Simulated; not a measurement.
HgSe in the zinc blende type, held in plane at the (111) lattices named and relaxed along the normal. Left out are strains over 5 % and unequal in-plane strains.

Methods: PBE (plane waves to 420 eV, PAW); PBE with spin-orbit coupling (plane waves to 420 eV, PAW); HSE06 (plane waves to 420 eV, PAW); HSE06 with spin-orbit coupling (plane waves to 420 eV, PAW). Geometries and values that name no level are of the first. Values not marked SOC have no spin–orbit coupling. HSE06 ran on meshes of its own (6×6×2); its edges and gaps are taken over the mesh and over extra points off it, mostly where PBE has its edges.

```tsv
in-plane lattice of	in-plane strain (%)	strain along the normal (%)
HgS	-4.290	3.69
MgSe	-4.240	3.66
CdSe	-1.030	0.84
GaSb	-0.7200	withheld
MgTe	3.990	-2.94
```

Question: Fit y = a + b x to the rows shown by least squares, with x the second column and y the third, and predict the withheld row.

Answer: The fit gives a = 0.194 and b = -0.803, with a root-mean-square miss of 0.105 on the rows shown. At x = -0.7200 it predicts 0.77; the run gives 0.60, a miss of +0.17.
